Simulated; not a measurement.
A set of related cells and their work function (top / bottom face where they differ).

Cell A: a sheet of composition Y2C laid out as a (0001) plane of Y (hcp, P6₃/mmc), 3 atoms, hexagonal cell of 3.65 Å (11.6 Å²), symmetry P-3m1, 2.6 Å thick under 16 Å of vacuum, in-plane vectors held at the crystal's; planes from bottom to top: Y | C | Y; added, foreign or displaced atoms, within the planes: C bound to 6 Y at 2.48 Å; a model cell; spin state with PBE: run without spin, k-point mesh 15×15×1.
```
CELL_PARAMETERS angstrom
      3.65250     0.00000     0.00000
     -1.82625     3.16315     0.00000
      0.00000     0.00000    18.88504
ATOMIC_POSITIONS crystal
  Y  0.33333 0.66667 0.56956
  C  0.00000 0.00000 0.50000
  Y  0.66667 0.33333 0.43044
```

Cell B: a sheet of composition Y2C on the in-plane vectors of Y (hcp, P6₃/mmc) (0001), but not a cut of that crystal, 3 atoms, hexagonal cell of 3.65 Å (11.6 Å²), symmetry P-6m2, 2.9 Å thick under 16 Å of vacuum, so it may be strained; planes from bottom to top: Y | C | Y; foreign atoms: C bound to 6 Y at 2.56 Å; a model cell; spin state with PBE: run without spin, k-point mesh 15×15×1.
```xyz
3
Lattice="3.6525 0.0000 0.0000 -1.8262 3.1632 0.0000 0.0000 0.0000 18.8850" Properties=species:S:1:pos:R:3 pbc="T T T"
Y      0.0000     2.1088    10.8925
C      0.0000     0.0000     9.4425
Y      0.0000     2.1088     7.9925
```

Computed with an electronic-structure code (plane waves, PAW), the program's default PAW set, cutoff 420 eV, 500 eV for r2SCAN. The structures are at rest with PBE, within the held lattices; other levels are single points on them. Neutral cells; Fermi-Dirac smearing of at most 0.10 eV in the solids, energies taken to zero width. The lattices are those relaxed with PBE or held as stated, so at other levels the solids can be strained, which adds to the spread. Values are for these cell sizes. The runs are scalar-relativistic, without spin-orbit coupling. A dispersion term ran beside these levels; it doesn't touch the electrons. Vacuum level less Fermi level; the slabs are metallic.

Q: Predict the work function (top / bottom face where they differ) (eV) of each cell with r2SCAN.

A: 
```tsv
system	r2SCAN
A	3.94
B	4.08
```

With r2SCAN the top face's value of B exceeds that of A by 0.14 eV.

Q: How do the other levels compare?

A: 
```
cell   PBE
----  ----
A     3.77
B     3.90
```

With PBE the top face's value of B exceeds that of A by 0.13 eV.

The program is a first-principles code.
